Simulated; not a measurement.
Starting structure for the (210) surface of zinc-blende CdSe in its 1x1 cell (cut with top plane Cd, bottom plane Cd), relaxed from an ideal cut (the real face may reconstruct), outermost plane spacing 0.69 Å in the ideal cut (one of several cuts of this face), with 1 Cd a cell over the bulk's ratio.

```xyz
17
Lattice="6.1960 0.0000 0.0000 -3.0980 6.9273 0.0000 0.0000 0.0000 27.5000" Properties=species:S:1:pos:R:3 pbc="T T T"
Cd     0.0000     4.1564     8.2081
Se     1.5490     6.2346     8.9009
Cd     3.0980     1.3855     9.5936
Se    -1.5490     3.4637    10.2863
Cd     3.0980     5.5419    10.9791
Se     1.5490     0.6927    11.6718
Cd     0.0000     2.7709    12.3645
Se     1.5490     4.8491    13.0573
Cd     3.0980     0.0000    13.7500
Se     4.6470     2.0782    14.4427
Cd     3.0980     4.1564    15.1355
Se    -1.5490     6.2346    15.8282
Cd     0.0000     1.3855    16.5209
Se     1.5490     3.4637    17.2137
Cd     0.0000     5.5419    17.9064
Se     4.6470     0.6927    18.5991
Cd     3.0980     2.7709    19.2919
```

Computed with PBE (plane waves to 420 eV, PAW).

Model: 17-atom slab, Cd9Se8, 11.1 Å thick at the start, 5x4x1 mesh, Fermi-Dirac 0.025 eV, dipole correction, all atoms relaxed; no symmetry held; no spin (no spin-polarised run to compare, though such a face may carry moments), no spin-orbit, no U.

Q: Which atoms move most when this structure relaxes, how far, and what energy is gained?

A: the energy falls by 1.05 eV; Se ended outermost. Moves over a fifth of the largest (Å, atoms counted from 1):

```tsv
atom	Δx	Δy	Δz
Cd17	0.84	0.29	-1.02
Cd1	0.83	-0.29	1.02
Cd3	-0.01	-0.19	0.20
```

Path of the relaxation:

```csv
step,E − E_final (eV)
1,1.047
3,0.286
4,0.203
6,0.155
7,0.121
9,0.016
10,0.011
12,0.000
```
